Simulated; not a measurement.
The parent structure is SnS in the GeS type structure (space group Pnma, No. 62; a = 11.1555 Å, b = 3.9999 Å, c = 4.2608 Å).

(Cell as relaxed with PBE-D3(BJ).)

Levels (PAW, earlier PAW set): PBE-D3(BJ) (420 eV, no spin-orbit coupling); PBEsol-D3(BJ) (420 eV, no SOC).

Each level relaxes its own structure.

```
base             PBE-D3(BJ)  PBEsol-D3(BJ)
---------------  ----------  -------------
volume per atom    23.77 Å³       22.17 Å³
band gap            0.70 eV        0.30 eV
```

Modification: the layers are restacked (two layers a cell, second turned by 180° and not shifted, start Pnnm; a/√3 is a third of the long diagonal of a hexagonal layer's cell, and shifts in brackets are in units of the in-plane vectors) and relaxed. At both levels the relaxation leaves Pnnm and ends in space group Cmcm, the structure of SnS's high-temperature phase.

| quantity | PBE-D3(BJ) | PBEsol-D3(BJ) |
|---|---|---|
| band gap | 0.14 eV | ? |
| energy relative to the base (σ→0) (to 0.01 eV only: unlike meshes or grids) | +0.01 eV/atom | ? |
| volume per atom | 23.36 Å³ | ? |

Question: Given the PBE-D3(BJ) results, estimate those of PBEsol-D3(BJ).

Answer: 
- band gap, PBEsol-D3(BJ): zero
- energy relative to the base (σ→0) (to 0.01 eV only: unlike meshes or grids), PBEsol-D3(BJ): 0.00 eV/atom
- volume per atom, PBEsol-D3(BJ): 21.90 Å³

They disagree on the band gap; PBE-D3(BJ)'s volume per atom lies 1.454 Å³ above PBEsol-D3(BJ)'s (6.6 %). Neither level is exact; PBEsol-D3(BJ) is the comparison here, not a measurement.

No phonon test of stability was made. The final runs are not spin-polarised. The zero or small gap of SnS can change with the level of theory.
